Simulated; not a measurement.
An input for hcp Ti (0 0 1) on corundum In2O3 (0 0 1) (film strained to the substrate, faces as cut):

Input:
```yaml
crystal:
  lattice:
    - [5.574263528, 0.000915523, 0.132811169]
    - [2.787401247, 4.828987676, 0.010227394]
    - [-0.543249574, 0.896398607, 25.674930617]
  atoms:
    - { symbol: In, position: [0.718046124, 0.618186763, 0.109500823] }
    - { symbol: In, position: [0.056212822, 0.950327179, 0.126882195] }
    - { symbol: In, position: [0.396581303, 0.295463519, 0.03633407] }
    - { symbol: In, position: [0.390240347, 0.275017586, 0.201013806] }
    - { symbol: O, position: [0.024339409, 0.307416385, 0.164525912] }
    - { symbol: O, position: [0.79118533, 0.263362979, 0.063471054] }
    - { symbol: O, position: [0.720844336, 0.917792881, 0.16358183] }
    - { symbol: O, position: [0.031178176, 0.665995158, 0.069174608] }
    - { symbol: O, position: [0.419377735, 0.614930274, 0.164109513] }
    - { symbol: O, position: [0.381186688, 0.908490267, 0.05882384] }
    - { symbol: In, position: [0.060792586, 0.931200218, 0.297213046] }
    - { symbol: In, position: [0.395258953, 0.260969819, 0.32420296] }
    - { symbol: In, position: [0.724997931, 0.605621951, 0.230050644] }
    - { symbol: In, position: [0.73307271, 0.585367943, 0.395440394] }
    - { symbol: O, position: [0.363877155, 0.623972159, 0.358942796] }
    - { symbol: O, position: [0.09777124, 0.565680849, 0.261624943] }
    - { symbol: O, position: [0.063561271, 0.221331728, 0.358908245] }
    - { symbol: O, position: [0.391471365, 0.972737743, 0.261807005] }
    - { symbol: O, position: [0.764609736, 0.923487673, 0.358791377] }
    - { symbol: O, position: [0.689119665, 0.26729221, 0.261746261] }
    - { symbol: In, position: [0.406903739, 0.236889566, 0.477842401] }
    - { symbol: In, position: [0.742133499, 0.555805092, 0.526958483] }
    - { symbol: In, position: [0.067377265, 0.913443737, 0.419236296] }
    - { symbol: In, position: [0.171608979, 0.768104877, 0.58746482] }
    - { symbol: O, position: [0.765426568, 0.938727293, 0.556305472] }
    - { symbol: O, position: [0.434866289, 0.865546535, 0.456700021] }
    - { symbol: O, position: [0.76991235, 0.144604324, 0.65508608] }
    - { symbol: O, position: [0.747525053, 0.276485558, 0.456715778] }
    - { symbol: O, position: [0.20048555, 0.307186012, 0.551930405] }
    - { symbol: O, position: [0.02482571, 0.586322371, 0.455379975] }
    - { symbol: Ti, position: [0.478729531, 1.15511487, 0.603860346] }
    - { symbol: Ti, position: [0.59386714, 0.564337255, 0.655582014] }
    - { symbol: Ti, position: [0.13595437, 1.087642635, 0.681896773] }
    - { symbol: Ti, position: [0.078616704, 0.606086188, 0.699865777] }
    - { symbol: Ti, position: [0.562666435, 0.148346469, 0.720998097] }
    - { symbol: Ti, position: [0.505102469, 0.687979175, 0.75558334] }
    - { symbol: Ti, position: [0.064736714, 0.241599082, 0.781536399] }
    - { symbol: Ti, position: [-0.079454053, 0.811076567, 0.803291053] }
    - { symbol: Ti, position: [0.915513048, 0.95377806, 0.900896534] }
    - { symbol: Ti, position: [0.904480789, 0.446714716, 0.882475447] }
    - { symbol: Ti, position: [0.424095187, 0.914453588, 0.865832929] }
    - { symbol: Ti, position: [0.468683159, 0.371218513, 0.829918085] }
    - { symbol: Ti, position: [0.856691082, 0.320156208, 0.988356768] }
    - { symbol: Ti, position: [0.93033249, 0.772045471, 0.995466236] }
    - { symbol: Ti, position: [0.387596239, 0.404319624, 0.931037516] }
    - { symbol: Ti, position: [0.390030498, 0.85887957, 0.980938927] }
basis:
  ecutwfc: 500
  ecutrho_ratio: 4
  xc_grid: 4
kpoints:
  mp_grid: { grid: [6, 6, 1] }
hamiltonian:
  xc: r2scan
  dispersion: none
  pseudopotentials: { kind: paw }
scf:
  n_extra_bands: 56
  occupations: { method: fermi_dirac, width: 0.05 }
  convergence: { dr2_threshold: 0.000000001 }
output:
  eigenvalues: true
```

These are r2SCAN (plane waves to 500 eV, PAW) values and carry that method's errors. No spin–orbit coupling; the runs are not spin-polarised. Its k-point mesh 6×6×1, Fermi–Dirac width 0.05 eV.

Write the closing report of this run, without the band table and long remarks, to eight decimals at most.


```
SCF converged after 13 iterations
Free energy (F): -117655.014904 eV
Harris-Foulkes:  -117655.014904 eV  (|F-HF|=2.91e-10)
Internal energy: -117654.855122 eV  (E = F + TS)
E sigma→0 (E₀):  -117654.935013 eV
Entropy (-TS):   -0.159782 eV (-3.474 meV/atom)
Fermi energy:    11.770439 eV
--- Per-component energies (eV) ---
  E_band       = -3151.663181
  E_kinetic    = 10450.577773
  E_local      = -33051.671516  (includes V_loc(G=0)·N_el)
  E_nonlocal   = 5427.095529
  E_hartree    = 13164.044832
  E_xc         = -5197.590304
  E_vxc        = -5275.682413  (∫ρ·V_xc dr)
  E_paw        = -70056.116333  (= ΣΔE_a)
  E_vpaw       = -7382.842299  (= ΣTr[D̂ρ^β])
  E_aug_tail   = 0.019439  (compensation charges beyond the density's cutoff)
  E_vtau       = 352.750230  (kinetic-family band-sum trace: ∫τ·v_τ [+ j·A + Jᵃ·Aᵃ] dr)
  E_ewald      = -38398.170842
  E_core_change = 6.956299  (= ΣΔE_core)
  E_smearing   = -0.159782  (= −TS)
  E_closure    = 0.000000  (closes the sum)
  Σ components = -117655.014904   (vs F -117655.014904, Δ=0.00e0)
```

Cost: very roughly 16 core-minutes.
